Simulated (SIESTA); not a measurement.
## A short convergence ladder for YZnCuP2 (P3m1, 5 atoms in the cell)

```xyz
5
Lattice="3.9753 0.0000 0.0000 -1.9876 3.4427 0.0000 0.0000 0.0000 6.5642" Properties=species:S:1:pos:R:3 pbc="T T T"
Y      0.0000     2.2951     6.5127
Zn     0.0000     0.0000     2.4715
Cu     1.9876     1.1476     4.1979
P      1.9876     1.1476     1.6850
P      0.0000     0.0000     4.8755
```

Base method: LDA PW92, numerical atomic orbitals DZP, PseudoDojo LDA standard norm-conserving potentials (rewritten from UPF to PSML) (SIESTA).

Base settings: XC.functional = LDA; XC.authors = PW92; potentials = PseudoDojo LDA standard; PAO.BasisSize = DZP; PAO.EnergyShift = 0.01 Ry; MeshCutoff = 400 Ry; kgrid.MonkhorstPack = 3 3 2; OccupationFunction = MP; OccupationMPOrder = 0; ElectronicTemperature = 100 meV.

**The setting basis size**

Level: DFT, LDA PW92, numerical atomic orbitals TZP, PseudoDojo LDA standard norm-conserving potentials (rewritten from UPF to PSML).

Moved along: PAO.BasisSize.

The second cell is the first with its lattice scaled by 0.98.

The mesh stays at the base's, so the ladder's end is converged at best in this setting alone.

The sets are ordered by size and need not be nested.

Only quantities that move along the ladder and can be compared are tabulated; the gap is left out on so coarse a mesh.

```tsv
basis (functions)	energy of the compressed cell less the first (meV/atom)	pressure (GPa)	largest difference of a force vector from the last step's (eV/Å)
SZ (38)	-21.40	-6.61	1.708
SZP (57)	-34.99	-8.19	0.346
DZ (64)	-24.91	-6.93	0.753
DZP (83)	-32.22	-7.57	0.076
TZP (109)	-36.07	-8.19	0.000
```

Coarsest basis (functions) that holds the pressure within 1 GPa: not settled: the last two steps still differ by 0.62 GPa, over half the tolerance, so the ladder does not show it.

Coarsest basis (functions) that holds the energy of the compressed cell less the first within 2 meV/atom: not settled: the last two steps still differ by 3.9 meV/atom, over half the tolerance, so the ladder does not show it.

Coarsest basis (functions) that holds the forces within 0.02 eV/Å: not settled: the last two steps still differ by 0.076 eV/Å, over half the tolerance, so the ladder does not show it.

On the base run: the starting cell comes from a database of computed structures (which also holds hypothetical and non-ambient phases and stackings), without a prior relaxation at this level. Its lattice was rescaled by up to half a per cent. One atom was moved a little off its site on purpose. Spin polarisation is off. Values carry the incompleteness of an atom-centred basis. In the base run, with a pressure of about -8 GPa the cell is away from its equilibrium volume at this level.

Left out of this page: 1 run of the series failed or unconverged.
